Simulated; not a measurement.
A run: Lu with a change (uniaxial strain ε_xx = −1.00 %); PBE, without spin-orbit coupling.

Input:

Input:
```yaml
crystal:
  lattice:
    - [3.4711000536, 0, 0]
    - [-1.7355500268, 3.0364250762, 0]
    - [0, 0, 5.4820196762]
  atoms:
    - { symbol: Lu, position: [0.6666666667, 0.3333333333, 0.75] }
    - { symbol: Lu, position: [0.3333333333, 0.6666666667, 0.25] }
basis: { ecutwfc: 420, ecutrho_ratio: 4, xc_grid: 2, fft_grid_basis: typed }
kpoints: { mp_grid: { grid: [19, 19, 11] } }
hamiltonian:
  xc: pbe
  dispersion: none
  pseudopotentials: { kind: paw }
scf: { occupations: { method: fermi_dirac, width: 0.1 }, convergence: { dr2_threshold: 0.0000000002 } }
relax: { f_tol: 0.005, max_steps: 50 }
output: { forces: true, stress: true }
checkpoint: { write: state.ck, write_every: 1000 }
```

Output (explanatory and most iteration lines left out):

```
Relaxation: its limit of steps is 50 (relax.max_steps)
Pseudopotential: Lu, paw, valence charge 25
Crystal: 2 atoms, lattice volume = 57.779 Å³
Basis set: ecut = 420 eV, 1105 PW (Γ), exchange–correlation on 48×48×80 points (8 copies of the dense FFT grid, shifted against one another)
Bands: 31, of which v1, the nominal top of the filled ones, is band 25 counted from 1 (24 counted from 0)
Symmetry: 8 space group operations
Space group: Cmcm (ITA 63), of the structure as read, at distance tolerance 3.9e-5 Å
k-points: 600 of 3971
Functional: x = pbe(κ = 0.804, μ = 0.2195149727645171), c = pbe(β = 0.06672455060314922)
SCF iter   1: F=—  HF=-29464.911888 eV  |F-HF|=—  |Δ(HF+E_count)|=         —  Δρ=1.92e-3  dr2=1.51e-3  ethr=1.77e-3  ⟨swp⟩=5.1  Hψ=79346  notcnv=0
SCF iter   2: F=—  HF=-29464.905985 eV  |F-HF|=—  |Δ(HF+E_count)|=   5.90e-3  Δρ=1.83e-3  dr2=1.61e-3  ethr=3.02e-6  ⟨swp⟩=3.4  Hψ=55261  notcnv=0
SCF 1 converged in 10 iterations: F = -29464.904346 eV  dr2 = 8.19e-12
relax step   1: F+E_penalty+E_count = -29464.90434594 eV  Δ(F+E_penalty+E_count) = +0.000e0 eV  max|allowed force component| = 1.407e-2 eV/Å  Δτ_max = 0.0000 Å  (10 SCF iters, accepted)
Crystal: 2 atoms, lattice volume = 57.779 Å³
SCF iter   1: F=—  HF=-29464.904394 eV  |F-HF|=—  |Δ(HF+E_count)|=         —  Δρ=2.41e-4  dr2=2.46e-5  ethr=4.95e-8  ⟨swp⟩=3.6  Hψ=74403  notcnv=0
SCF iter   2: F=—  HF=-29464.904396 eV  |F-HF|=—  |Δ(HF+E_count)|=   1.82e-6  Δρ=1.49e-4  dr2=1.24e-5  ethr=4.93e-8  ⟨swp⟩=1.1  Hψ=18639  notcnv=0
SCF 2 converged in 8 iterations: F = -29464.904396 eV  dr2 = 7.05e-11
relax step   2: F+E_penalty+E_count = -29464.90439649 eV  Δ(F+E_penalty+E_count) = -5.056e-5 eV  max|allowed force component| = 6.524e-3 eV/Å  Δτ_max = 0.0067 Å  (8 SCF iters, accepted)
Crystal: 2 atoms, lattice volume = 57.779 Å³
SCF iter   1: F=—  HF=-29464.904408 eV  |F-HF|=—  |Δ(HF+E_count)|=         —  Δρ=7.33e-5  dr2=2.28e-6  ethr=4.53e-8  ⟨swp⟩=3.9  Hψ=47752  notcnv=0
SCF iter   2: F=—  HF=-29464.904410 eV  |F-HF|=—  |Δ(HF+E_count)|=   2.40e-6  Δρ=4.48e-5  dr2=1.10e-6  ethr=4.55e-9  ⟨swp⟩=2.0  Hψ=31002  notcnv=0
SCF 3 converged in 7 iterations: F = -29464.904410 eV  dr2 = 1.77e-11
relax step   3: F+E_penalty+E_count = -29464.90441017 eV  Δ(F+E_penalty+E_count) = -1.368e-5 eV  max|allowed force component| = 2.543e-4 eV/Å  Δτ_max = 0.0020 Å  (7 SCF iters, accepted)
SCF converged after 7 iterations
Free energy (F): -29464.904410 eV
Internal energy: -29464.796896 eV  (E = F + TS)
E sigma→0 (E₀):  -29464.850653 eV
Entropy (-TS):   -0.107514 eV (-53.757 meV/atom)
Fermi energy:    13.839401 eV
--- Forces (eV/Å), atoms counted from 1 ---
  atom   1  Lu     0.00000000     0.00025432    -0.00000000
  atom   2  Lu    -0.00000000    -0.00025432     0.00000000
--- Stress (GPa, compression-positive) ---
        0.929793       0.000000      -0.000000
        0.000000       0.290145      -0.000000
       -0.000000      -0.000000       0.221231
  P = ⅓ Tr σ = 0.4804 GPa (4.804 kbar)
--- Relaxed structure (3 steps of the walk, 3 accepted, 0 SCFs on fresh bases) ---
  atoms:
    - { symbol: Lu, position: [0.6659024341821498, 0.3318048683642997, 0.7500000000000001] }
    - { symbol: Lu, position: [0.33409756581785016, 0.6681951316357003, 0.25000000000000006] }
```

No phonon test of stability was made. The cell was made from Lu in the hcp (Mg type) structure (space group P6_3/mmc, No. 194) by this change: uniaxial strain ε_xx = −1.00 %.
